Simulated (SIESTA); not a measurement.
SIESTA run on TiMo₃ (Immm, 4 atoms in the cell): relaxation of cell and atoms.

Level of theory: GGA PBEsol, numerical atomic orbitals DZP, PseudoDojo PBEsol standard norm-conserving potentials (rewritten from UPF to PSML) (SIESTA).

The change in words: atoms on their sites; MeshCutoff: 300 Ry → 255 Ry; MD.TypeOfRun: default → FIRE; MD.Steps: default → 40; MD.MaxForceTol: default → 0.02 eV/Ang; MD.VariableCell: default → true; MD.MaxStressTol: default → 0.05 GPa. Reference geometry:
```
CELL_PARAMETERS angstrom
     -1.57786     2.20389     4.46165
      1.57786    -2.20389     4.46165
      1.57786     2.20389    -4.46165
ATOMIC_POSITIONS crystal
  Ti 0.50560 0.00560 0.50000
  Mo 0.75659 0.75659 0.00000
  Mo 0.24341 0.24341 0.00000
  Mo 0.00000 0.50000 0.50000
```

Reference input (self-consistent single point, DFT, GGA PBEsol, numerical atomic orbitals DZP, PseudoDojo PBEsol standard norm-conserving potentials (rewritten from UPF to PSML)): XC.functional = GGA; XC.authors = PBEsol; potentials = PseudoDojo PBEsol standard; PAO.BasisSize = DZP; PAO.EnergyShift = 0.005 Ry; MeshCutoff = 300 Ry; kgrid.MonkhorstPack = 5 5 5; OccupationFunction = MP; OccupationMPOrder = 0; ElectronicTemperature = 100 meV; MaxSCFIterations = 150; SCF.Mixer.Method = Broyden. This run's input differs from it in these lines:

```diff
@@ -18,3 +18,3 @@
 %block AtomicCoordinatesAndAtomicSpecies
-    -0.000000000    2.203888000    0.049997250  1
+     0.000000000    2.203888000    0.000000000  1
      0.000000000    0.000000000    6.751279547  2
@@ -28,3 +28,3 @@
 PAO.EnergyShift              0.005 Ry
-MeshCutoff                   300 Ry
+MeshCutoff                   255 Ry
 %block kgrid.MonkhorstPack
@@ -44,2 +44,7 @@
 Diag.ParallelOverK           true
+MD.TypeOfRun                 FIRE
+MD.Steps                     40
+MD.MaxForceTol               0.02 eV/Ang
+MD.VariableCell              true
+MD.MaxStressTol              0.05 GPa
 WriteForces                  true
```

Output (repeated stretches shortened):

```
        iscf     Eharris(eV)        E_KS(eV)     FreeEng(eV)     dDmax    Ef(eV) dHmax(eV)
   scf:    1    -7269.490198    -7334.349530    -7334.364740  1.165521 -4.872325 12.196428
   scf:    2    -7306.629961    -7339.258995    -7339.272679  0.933677 -5.143998 18.312170
   scf:    3    -7351.528526    -7348.134186    -7348.145886  0.326424 -5.319008  5.926422
   scf:    4    -7348.468376    -7348.865438    -7348.878264  0.290038 -5.526646  3.701847
   scf:    5    -7347.491305    -7348.592668    -7348.611917  0.191483 -5.899688  4.603353
   [... 6 lines left out ...]
   scf:   12    -7349.354669    -7349.354680    -7349.368511  0.000417 -5.830393  0.000460
   scf:   13    -7349.354681    -7349.354681    -7349.368511  0.000029 -5.830457  0.000190
   scf:   14    -7349.354682    -7349.354681    -7349.368511  0.000016 -5.830480  0.000145
   scf:   15    -7349.354682    -7349.354682    -7349.368511  0.000009 -5.830491  0.000108
SCF Convergence by DM+H criterion
max |DM_out - DM_in|         :     0.0000092277
max |H_out - H_in|      (eV) :     0.0001083068
SCF cycle converged after 15 iterations

Using DM_out to compute the final energy and forces

siesta: E_KS(eV) =            -7349.3547

siesta: E_KS - E_eggbox =     -7349.3547

siesta: Atomic forces (eV/Ang):
     1    0.000000   -0.000000   -0.000000
   [... lines left out ...]
siesta: Pressure (static):        -33.63532937  kBar
siesta: Pressure (total):        -33.63532937  kBar
No target stress found, assuming hydrostatic MD.TargetPressure.
Target stress (kBar)
outcell: Cell volume (Ang**3)        :     61.9603
        iscf     Eharris(eV)        E_KS(eV)     FreeEng(eV)     dDmax    Ef(eV) dHmax(eV)
   [... lines left out ...]
   scf:    5    -7349.358681    -7349.358679    -7349.372560  0.000170 -5.837524  0.000899
   [... 141 lines left out ...]
   scf:  147    -7349.358677    -7349.358678    -7349.372560  0.000038 -5.837497  0.000566
   scf:  148    -7349.358679    -7349.358678    -7349.372560  0.000044 -5.837497  0.000603
   scf:  149    -7349.358678    -7349.358678    -7349.372560  0.000049 -5.837495  0.000625
   scf:  150    -7349.358678    -7349.358678    -7349.372560  0.000052 -5.837499  0.000632
SCF_NOT_CONV: SCF did not converge in maximum number of steps (required).
SCF_NOT_CONV: SCF did not converge in maximum number of steps (required).
Geom step, scf iteration, dDmax, dHmax:    1   150      0.000052     0.000046
Geom step, scf iteration, dDmax, dHmax:    1   150      0.000052     0.000046

ABNORMAL_TERMINATION
ABNORMAL_TERMINATION
Stopping Program from Node:    0
Stopping Program from Node:    0
```

The relaxation ended unconverged. 

The starting cell comes from a database of computed structures (which also holds hypothetical and non-ambient phases and stackings), without a prior relaxation at this level. Its lattice was rescaled by up to half a per cent. Values carry the incompleteness of an atom-centred basis.

Cost on one core of a shared machine: roughly 9 min.
